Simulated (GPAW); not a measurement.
## Short convergence ladders for a (111) slab of Be2B (cut from a parent of space group no. 225; 6 atoms in the cell)

```yaml
crystal:
  lattice:
    - [3.24384, 0.00000, 0.00000]
    - [1.62192, 2.80925, 0.00000]
    - [0.00000, 0.00000, 17.97291]
  atoms:
    - { symbol: B, position: [0.66667, 0.66667, 0.42631] }
    - { symbol: B, position: [0.00000, 0.00000, 0.57368] }
    - { symbol: Be, position: [0.00000, 0.00000, 0.46316] }
    - { symbol: Be, position: [0.33333, 0.33333, 0.38948] }
    - { symbol: Be, position: [0.33333, 0.33333, 0.61052] }
    - { symbol: Be, position: [0.66667, 0.66667, 0.53684] }
```

Base method: PBEsol, GPAW PAW datasets PBEsol (made by gpaw-setup) (plane waves; GPAW).

Base settings: mode = pw; ecut = 900 eV; xc = PBEsol; kpts = 5 5 1; mesh shift (steps) = 0 0 0; occupations.name = fermi-dirac; occupations.width = 0.1 eV; nbands = -12; convergence.density = 1e-05 e/electron; symmetry.symmorphic = false.

The count of work is k-points × plane waves × bands × iterations; it is no time. Core times come from one kind of shared machine, to one figure; runs under 30 s give none.

**The vacuum**

The mesh stays at the base's, so the ladder's end is converged at best in this setting alone.

Only quantities that move along the ladder and can be compared are tabulated.

```tsv
vacuum between outermost atoms (Å)	free energy less the last step's (meV/atom)	largest difference of a force vector from the last step's (eV/Å)	count of work / last	core time / last (rough)
3.0	-34.83	0.643	0.21	0.3
4.0	15.38	0.228	0.25	–
5.0	10.72	0.121	0.32	0.4
6.0	4.69	0.048	0.32	–
7.0	1.80	0.017	0.36	0.3
8.0	0.64	0.006	0.41	–
10.0	0.07	0.001	0.45	–
14.0	0.00	0.000	0.64	0.3
20.0	0.00	0.000	0.88	0.5
30.0	0.00	0.000	1.0	1
```

Smallest vacuum between outermost atoms (Å) that holds the free energy within 2 meV/atom of the last step, with all finer ones: 7.0, at 0.36 of the last step's count of work and about 0.3 of the last step's time; the step before is off by 4.7 meV/atom.

Smallest vacuum between outermost atoms (Å) that holds the forces within 0.005 eV/Å of the last step, with all finer ones: 10.0, at 0.45 of the last step's count of work; the step before is off by 0.006 eV/Å.

**The k-point mesh**

Only quantities that move along the ladder and can be compared are tabulated.

```tsv
kpts	free energy less the last step's (meV/atom)	largest difference of a force vector from the last step's (eV/Å)	count of work / last	core time / last (rough)
2 2 1	83.41	0.663	0.037	0.2
3 3 1	-4.98	0.588	0.058	–
4 4 1	-27.34	0.059	0.067	0.3
5 5 1	2.30	0.153	0.12	0.4
7 7 1	-0.34	0.058	0.15	0.3
10 10 1	-0.76	0.006	0.33	0.4
14 14 1	-0.40	0.015	0.56	0.7
16 16 1	0.08	0.006	0.65	1
22 22 1	0.00	0.000	1.0	1
```

Coarsest kpts that holds the free energy within 0.5 meV/atom of the last step, with all finer ones: 14 14 1; the step before is off by 0.76 meV/atom.

**The plane-wave cutoff**

The mesh stays at the base's, so the ladder's end is converged at best in this setting alone.

Only quantities that move along the ladder and can be compared are tabulated.

```csv
ecut,free energy less the last step's (meV/atom),count of work / last,core time / last (rough)
450 eV,9.64,0.11,0.2
540 eV,6.72,0.13,–
630 eV,5.00,0.17,0.2
765 eV,2.67,0.24,–
900 eV,1.17,0.35,0.3
1080 eV,0.29,0.37,0.3
1350 eV,0.02,0.72,0.4
1800 eV,0.00,1.0,1
```

Coarsest ecut that holds the free energy within 1 meV/atom of the last step, with all finer ones: 1080 eV, at 0.37 of the last step's count of work and about 0.3 of the last step's time; the step before is off by 1.2 meV/atom.

On the base run: the starting cell comes from a database of computed structures (which also holds hypothetical and non-ambient phases and stackings), without a prior relaxation at this level. The slab is cut from that crystal, and its faces are unrelaxed. Its lattice was rescaled by up to half a per cent. Spin polarisation is off, though cut faces can carry moments; the slab shows no gap. In the base run, forces exceed 1 eV/Å. Without a gap this mesh is coarse (it stands for a supercell whose shortest in-plane vector is 16 Å).
